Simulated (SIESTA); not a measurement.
## Sensitivity of a calculation on CoW2B2 (Immm, 5 atoms in the cell) to its settings

```yaml
crystal:
  lattice:
    - [-1.59676, 2.29387, 3.55590]
    - [1.59676, -2.29387, 3.55590]
    - [1.59676, 2.29387, -3.55590]
  atoms:
    - { symbol: Co, position: [0.00000, 0.00000, 0.00000], spin: 3.0 }
    - { symbol: W, position: [0.29500, 0.79500, 0.50000] }
    - { symbol: W, position: [0.70500, 0.20500, 0.50000] }
    - { symbol: B, position: [0.30000, 0.50000, 0.80000] }
    - { symbol: B, position: [0.70000, 0.50000, 0.20000] }
```
(The spins are starting values, not results.)

Base run A: LDA PW92, numerical atomic orbitals DZP, PseudoDojo LDA standard norm-conserving potentials (rewritten from UPF to PSML) (SIESTA), self-consistent single point.

Its settings: XC.functional = LDA; XC.authors = PW92; potentials = PseudoDojo LDA standard; PAO.BasisSize = DZP; PAO.EnergyShift = 0.01 Ry; MeshCutoff = 350 Ry; kgrid.MonkhorstPack = 7 7 7; OccupationFunction = MP; OccupationMPOrder = 1; ElectronicTemperature = 3156.43 K; Spin = polarized; DM.InitSpin = [1 +3.00, 2 +0.00, 3 +0.00, 4 +0.00, 5 +0.00]; MaxSCFIterations = 150; SCF.Mixer.Method = Broyden; SCF.Mixer.Weight = 0.1; SCF.Mixer.History = 6; SCF.DM.Tolerance = 1.0E-04.

The starting cell comes from a database of published, mostly measured structures (it also holds non-ambient and calculated ones), without a prior relaxation at this level. Its lattice was rescaled by a random factor within 2.5 % of one. The starting moments vanished: the run ended non-magnetic, which need not be the lowest state. Values carry the incompleteness of an atom-centred basis. In the base run, with a pressure of about -17 GPa the cell is away from its equilibrium volume at this level.

ΔF is the free energy per atom less that of run A. 

Run A gave: pressure (GPa) -17.31; largest force (eV/Å) 0.692; k-points 172.

Runs:
- B: kgrid.MonkhorstPack: 7 7 7 → 7 7 7 shifted by 0.5 0.5 0.5
- C: parallel starting moments (4.5 0 0 0 0 μB); DM.InitSpin: [1 +3.00, 2 +0.00, 3 +0.00, 4 +0.00, 5 +0.00] → [1 +4.50, 2 +0.00, 3 +0.00, 4 +0.00, 5 +0.00]
- D: kgrid.MonkhorstPack: 7 7 7 → 6 6 6; ElectronicTemperature: 3156.43 K → 3481.36 K
- E: SCF.DM.Tolerance: 1.0E-04 → default; SCF.DM.Converge: default → false; SCF.H.Converge: default → false; SCF.FreeE.Converge: default → true; SCF.FreeE.Tolerance: default → 1.0E-08 eV
- F: MeshCutoff: 350 Ry → 140 Ry
- G: MaxSCFIterations: 150 → 300; SCF.Mixer.Weight: 0.1 → 0.01
- H: PAO.SplitNorm: default → 0.05
- I: PAO.EnergyShift: 0.01 Ry → 0.05 Ry

### Question
What does run D change against A?

### Answer
The free energy goes down by 3.0 meV/atom, the pressure goes from -17.31 to -17.44 GPa and the largest force goes from 0.692 to 0.656 eV/Å.

### Question
What does run I change against A?

### Answer
The free energy goes up by 1.77 eV/atom, the pressure goes from -17.31 to -30.92 GPa and the largest force goes from 0.692 to 0.948 eV/Å.

| run | ΔF (meV/atom) | pressure (GPa) | largest force (eV/Å) | k-points |
|---|---|---|---|---|
| A | 0.00 | -17.31 | 0.692 | 172 |
| B | -0.87 | -17.33 | 0.658 | 196 |
| C | 0.00 | -17.31 | 0.692 | 172 |
| D | -3.0 | -17.44 | 0.656 | 132 |
| E | 0.00 | -17.32 | 0.692 | 172 |
| F | 0.18 | -17.55 | 0.706 | 172 |
| G | 0.00 | -17.31 | 0.692 | 172 |
| H | 11.6 | -17.73 | 0.690 | 172 |
| I | 1767.1 | -30.92 | 0.948 | 172 |
